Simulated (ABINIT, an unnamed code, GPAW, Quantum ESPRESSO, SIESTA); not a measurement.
Code comparison for MgF₂ (P4_2/mnm, 6 atoms in the cell)

Self-consistent single point.

```yaml
crystal:
  lattice:
    - [4.73273, 0.00000, 0.00000]
    - [0.00000, 4.73273, 0.00000]
    - [0.00000, 0.00000, 3.12442]
  atoms:
    - { symbol: Mg, position: [0.00000, 0.00000, 0.00000] }
    - { symbol: Mg, position: [0.50000, 0.50000, 0.50000] }
    - { symbol: F, position: [0.30300, 0.30300, 0.00000] }
    - { symbol: F, position: [0.80300, 0.19700, 0.50000] }
    - { symbol: F, position: [0.19700, 0.80300, 0.50000] }
    - { symbol: F, position: [0.69700, 0.69700, 0.00000] }
```

Shared settings, as the unnamed code writes them: kpoints.mp_grid.grid = 2 2 2; scf.occupations.method = fermi_dirac; scf.occupations.width = 0.02 eV. Potentials and cutoffs stand in the table.

```
code                                                                                                                                model  pressure (GPa)  largest force (eV/Å)  gap on the mesh (eV)       cutoff
----------------  -----------------------------------------------------------------------------------------------------------------------  --------------  --------------------  --------------------  -----------
unnamed                                                                                                            PBE, default PAW files           -2.60                 0.082                 6.649      default
SIESTA            GGA PBE, numerical atomic orbitals DZP, PseudoDojo PBE standard norm-conserving potentials (rewritten from UPF to PSML)           -5.87                 0.142                 6.377  grid 300 Ry
GPAW                                                                                         PBE, GPAW PAW datasets PBE (gpaw-data 1.0.1)               –                 0.084                 6.645       950 eV
Quantum ESPRESSO                                                                        PBE, SSSP 1.1.2 efficiency (PBE) pseudopotentials           -2.86                 0.087                 6.618        40 Ry
ABINIT                                                           PBE, norm-conserving pseudopotentials (PseudoDojo nc-sr-05 PBE standard)           -2.14                 0.086                 6.661        42 Ha
```

A dash marks a value that a program does not give, or that is left out as unsure.

Gaps are read on the mesh.

The spread over the programs that give each value: pressure within 3.73 GPa; largest force within 0.060 eV/Å; gap on the mesh within 0.284 eV.

SIESTA uses small atom-centred bases, whose incompleteness enters pressures, forces and empty levels differently from a plane-wave cutoff. The unnamed code's pressure is given at a fixed set of plane waves, as the other plane-wave codes print theirs; with its correction for the finite basis it is -1.98 GPa (the shift of 0.63 GPa shows how far the cutoff is from converged). The pressure of GPAW is left out: its cutoff lies under the one at which its stress was checked. In the pressure, SIESTA (by 3.27) lies more than 1 GPa from the median of the plane-wave programs. In the gap, SIESTA (by 0.270) lies more than 0.12 eV from the median of the plane-wave programs.

On the base mesh (4 4 6) the same programs gave: the unnamed code pressure -2.91 GPa, gap on the mesh 6.661 eV; Quantum ESPRESSO pressure -3.15 GPa, gap on the mesh 6.630 eV; ABINIT pressure -2.44 GPa, gap on the mesh 6.673 eV; GPAW gap on the mesh 6.658 eV; SIESTA pressure -6.11 GPa, gap on the mesh 6.393 eV.

The values differ from the base mesh's, so the mesh still matters here: the table compares the programs at equal settings.

The starting cell has typed, rounded lattice constants, without a prior relaxation at this level. Its lattice was rescaled by a random factor within 2.5 % of one.

Left out of this page: CP2K (on another mesh).

Keys are those of the unnamed code.
